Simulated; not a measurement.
Consider a (001) superlattice of 8 double layers of GaAs and 8 of InP (both in the zinc blende type), in-plane lattice that of InP; the cell holds Ga8As8In8P8; its two interfaces are unlike, and offsets are their mean.

Levels used, each named beside its values: PBE (plane waves to 420 eV, PAW); r2SCAN (plane waves to 500 eV, PAW). Geometries and values that name no level are of the first. No spin–orbit coupling; PBE gaps are too small against experiment. Its k-point mesh 7×7×1, Fermi–Dirac width 0.01 eV.

Predict its period and gap.


- period = 46.06 Å
- in-plane lattice vector = 4.215 Å
- strain of bulk GaAs held on this lattice, in plane and along the normal = +3.74 %, then -3.25 %
- PBE gap of the superlattice over the mesh and listed points off it = 0.05 eV
- r2SCAN gap of the superlattice over the mesh and listed points off it = 0.45 eV
